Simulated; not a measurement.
Terminations of the (0001) surface of wurtzite ZnO (Zn plane on top), measured from the surface '2x2 with 1 H on 4 top atoms'. Atoms come from or go to: Cl: ½ Cl2(g), F: ½ F2(g), H: ½ H2(g), N: ½ N2(g), O: ½ O2(g), S: ⅛ S8(g), Zn: hcp Zn. ΔE is the energy of forming the row's surface from that one (negative: more stable at these reservoirs); the vacuum level's shift is aligned on the shared bottom. No zero-point or thermal terms. These are constructed structures in small cells; real faces may alloy, dewet or reconstruct in larger ones, and not all known structures of the face are among them. Slabs of about 14 Å, Fermi-Dirac smearing of 0.025 eV. Bottom of the slabs: H caps. Relaxed from the named starts with such symmetry as they have, on meshes of like density; energies extrapolated to zero smearing; spin only where a row says so; no spin-orbit coupling, no U. Brackets mark spin-polarised runs, whose order is one that fits the cell. Where a second, spin-polarised start was run, the lower counts. A dash marks a value that is undefined for that row (no clear gap, or no work function of a gapped slab) or was not read reliably on its mesh.

Method: PBE (plane waves to 420 eV, PAW).

| surface | atoms added per 1x1 | ΔE per 1x1 (eV) | slab gap (eV) | shift of the vacuum level (eV) | work function (eV) |
|---|---|---|---|---|---|
| F on every top atom | +1 F, -0.25 H | -1.75 | – | 5.43 | 10.93 |
| 2x2 Zn adatom at H3 | -0.25 H, +0.25 Zn | 0.32 | – | -0.48 | – |
| 2x2 O adatom at H3 | -0.25 H, +0.25 O | -0.51 | 0.41 | 0.97 | – |
| SH on every top atom | +0.75 H, +1 S | (withheld) | – | 0.81 | 5.70 |
| 2x2 with 3 H on 4 top atoms (like top atoms buckled by 0.4 Å) [spin, 1.0 μB a cell] | +0.5 H | 0.46 | 0.40 | 1.51 | – |
| relaxed from the ideal Zn-terminated 1x1 [spin start, no net moment] | -0.25 H | 0.14 | – | -0.56 | – |
| 2x2 with 2 OH on 4 top atoms (2 O–Zn bonds formed) [spin start, no net moment] | +0.25 H, +0.5 O | -1.53 | 1.05 | 0.14 | – |
| 2x2 Zn adatom at T1 | -0.25 H, +0.25 Zn | 0.34 | – | -0.76 | 3.26 |
| 2x2 cell from a buckled start | -0.25 H | 0.14 | – | -0.39 | – |
| 2x2 with 2 Cl on 4 top atoms (2 Cl–Zn bonds formed; like top atoms buckled by 0.5 Å) | +0.5 Cl, -0.25 H | -1.12 | 0.91 | 2.39 | – |
| Zn trimer, 2x2 | -0.25 H, +0.75 Zn | (withheld) | – | -0.26 | – |
| NH2 on every top atom | +1.75 H, +1 N | -0.23 | – | -1.07 | 4.37 |

What belongs in the gaps?


- SH on every top atom, ΔE per 1x1 (eV): -0.46
- Zn trimer, 2x2, ΔE per 1x1 (eV): 0.38
